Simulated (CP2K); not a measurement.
# Input and output of a self-consistent single point for CsI (P1, 2 atoms in the cell) (CP2K)

Level of theory: PBE, GPW, DZVP-MOLOPT-SR-GTH basis, GTH-PBE potentials (GTH_POTENTIALS) run with CP2K.

This input was run:

```
&GLOBAL
  PROJECT run
  RUN_TYPE ENERGY_FORCE
  PRINT_LEVEL MEDIUM
&END GLOBAL
&FORCE_EVAL
  METHOD Quickstep
  STRESS_TENSOR ANALYTICAL
  &DFT
    BASIS_SET_FILE_NAME BASIS_MOLOPT
    POTENTIAL_FILE_NAME GTH_POTENTIALS
    &QS
      METHOD GPW
      EPS_DEFAULT 1E-10
    &END QS
    &MGRID
      CUTOFF 500
      REL_CUTOFF 40
      NGRIDS 5
    &END MGRID
    &SCF
      SCF_GUESS ATOMIC
      EPS_SCF 1E-7
      MAX_SCF 100
      ADDED_MOS 4
      &DIAGONALIZATION
        ALGORITHM STANDARD
      &END DIAGONALIZATION
      &MIXING
        METHOD BROYDEN_MIXING
        ALPHA 0.4
        NBUFFER 8
      &END MIXING
    &END SCF
    &KPOINTS
      SCHEME MONKHORST-PACK 5 5 5
    &END KPOINTS
    &XC
      &XC_FUNCTIONAL PBE
      &END XC_FUNCTIONAL
    &END XC
    &PRINT
      &MO
        EIGENVALUES T
        OCCUPATION_NUMBERS T
        NDIGITS 8
        FILENAME mo
        &EACH
          QS_SCF 0
        &END EACH
        ADD_LAST NUMERIC
      &END MO
      &MULLIKEN ON
      &END MULLIKEN
    &END PRINT
  &END DFT
  &SUBSYS
    &CELL
      A 4.66521000 0.00000000 0.00000000
      B 0.00000000 4.66521000 0.00000000
      C 0.00000000 0.00000000 4.66521000
      PERIODIC XYZ
    &END CELL
    &COORD
      Cs      -0.01292263     0.01355244     0.01114052
      I        2.34552763     2.31905256     2.32146448
    &END COORD
    &KIND Cs
      BASIS_SET DZVP-MOLOPT-SR-GTH
      POTENTIAL GTH-PBE-q9
    &END KIND
    &KIND I
      BASIS_SET DZVP-MOLOPT-SR-GTH
      POTENTIAL GTH-PBE-q7
    &END KIND
  &END SUBSYS
  &PRINT
    &FORCES ON
    &END FORCES
    &STRESS_TENSOR ON
    &END STRESS_TENSOR
  &END PRINT
&END FORCE_EVAL
```

Output (repeated stretches shortened):

```
 GLOBAL| Method name                                                        CP2K
 GLOBAL| Project name                                                        run
 GLOBAL| Run type                                                   ENERGY_FORCE

 CELL| Volume [angstrom^3]:                                           101.534490
 CELL| Vector a [angstrom]:       4.665     0.000     0.000   |a| =     4.665210
 CELL| Vector b [angstrom]:       0.000     4.665     0.000   |b| =     4.665210
 CELL| Vector c [angstrom]:       0.000     0.000     4.665   |c| =     4.665210
 CELL| Angle (b,c), alpha [degree]:                                    90.000000
 CELL| Angle (a,c), beta  [degree]:                                    90.000000
 CELL| Angle (a,b), gamma [degree]:                                    90.000000
 CELL| Numerically orthorhombic:                                             YES
 CELL| Periodicity                                                           XYZ

 DFT| Spin restricted Kohn-Sham (RKS) calculation                            RKS
 DFT| Multiplicity                                                             1
 DFT| Number of spin states                                                    1
 DFT| Charge                                                                   0
 DFT| XC density smoothing                                                  NONE
 DFT| XC derivatives                                                          PW

 QS| Method:                                                                 GPW
 QS| Density plane wave grid type                        NON-SPHERICAL FULLSPACE
 QS| Number of grid levels:                                                    5
 QS| Density cutoff [a.u.]:                                                250.0
 QS| Multi grid cutoff [a.u.]: 1) grid level                               250.0
   [... lines left out ...]
 BRILLOUIN| Wavefunction type                                            COMPLEX
 BRILLOUIN| List of Kpoints [2 Pi/Bohr]                                       63
 BRILLOUIN| Number           Weight            X              Y              Z
 BRILLOUIN|     1           0.01600       -0.40000       -0.40000       -0.40000
 BRILLOUIN|     2           0.01600       -0.40000       -0.40000       -0.20000
 BRILLOUIN|     3           0.01600       -0.40000       -0.40000        0.00000
   [... 60 lines left out ...]
 *******************************************************************************

 Extrapolation method: initial_guess

 Re-scaling the density matrix to get the right number of electrons
                  # Electrons              Trace(P)               Scaling factor
                           16                16.000                        1.000

 Number of electrons:                                                         16
 Number of occupied orbitals:                                                  8
 Number of molecular orbitals:                                                12

 Number of orbital functions:                                                 27
 Number of independent orbital functions:                                     27
 SCF WAVEFUNCTION OPTIMIZATION

  Step     Update method      Time    Convergence         Total energy    Change
     1 NoMix/Diag. 0.40E+00      -     0.68860851       -31.7495279374 -3.17E+01
     2 Broy./Diag. 0.40E+00      -     0.05246982       -31.6193365402  1.30E-01
     3 Broy./Diag. 0.40E+00      -     0.05308167       -31.7000063833 -8.07E-02
     4 Broy./Diag. 0.40E+00      -     0.01166418       -31.7232954845 -2.33E-02
     5 Broy./Diag. 0.40E+00      -     0.00134636       -31.7144261618  8.87E-03
     6 Broy./Diag. 0.40E+00      -     0.00116565       -31.7183662701 -3.94E-03
     7 Broy./Diag. 0.40E+00      -     0.00006195       -31.7189100505 -5.44E-04
     8 Broy./Diag. 0.40E+00      -     0.00005718       -31.7187971151  1.13E-04
     9 Broy./Diag. 0.40E+00      -     0.00000253       -31.7187627032  3.44E-05
    10 Broy./Diag. 0.40E+00      -     0.00000026       -31.7187603604  2.34E-06
    11 Broy./Diag. 0.40E+00      -     0.00000018       -31.7187598336  5.27E-07
    12 Broy./Diag. 0.40E+00      -     0.00000001       -31.7187598634 -2.98E-08
  *** SCF run converged in    12 steps ***

  Electronic density on regular grids:        -16.0000000000        0.0000000000
  Core density on regular grids:               15.9999999972       -0.0000000028
  Total charge density on r-space grids:       -0.0000000028
  Total charge density g-space grids:          -0.0000000028

  Overlap energy of the core charge distribution:               0.00000000000000
  Self energy of the core charge distribution:                -66.99751304629606
  Core Hamiltonian energy:                                     13.19981216163738
  Hartree energy:                                              27.57522599397022
  Exchange-correlation energy:                                 -5.49628497271399

  Total energy:                                               -31.71875986340246

                     Mulliken Population Analysis

 #  Atom  Element  Kind  Atomic population                           Net charge
       1     Cs       1          8.329574                              0.670426
       2     I        2          7.670426                             -0.670426
 # Total charge                             16.000000                 -0.000000

 ENERGY| Total FORCE_EVAL ( QS ) energy [hartree]            -31.718759868838710

 FORCES| Atomic forces [hartree/bohr]
 FORCES|   Atom     x               y               z               |f|
 FORCES|      1  2.82465984E-04 -2.94344185E-04 -2.48596598E-04   4.77729840E-04
 FORCES|      2 -2.85754753E-04  2.99615386E-04  2.46449774E-04   4.81832595E-04
 FORCES| Sum    -3.28876923E-06  5.27120127E-06 -2.14682385E-06
 FORCES| Total atomic force                                       6.57346321E-06

 STRESS| Analytical stress tensor [bar]
 STRESS|                        x                   y                   z
 STRESS|      x        8.52835238974E+02  -3.97082500788E+01  -3.25139501441E+01
 STRESS|      y       -3.97082500788E+01   8.52347502122E+02   3.40764425543E+01
 STRESS|      z       -3.25139501441E+01   3.40764425543E+01   8.54234299247E+02
 STRESS| 1/3 Trace                                             8.53139013447E+02
```

The run converged in 12 iterations.

The starting cell comes from a database of computed structures (which also holds hypothetical and non-ambient phases and stackings), without a prior relaxation at this level. Its atoms were displaced at random from the sites of space group no. 221. Values carry the incompleteness of an atom-centred basis.
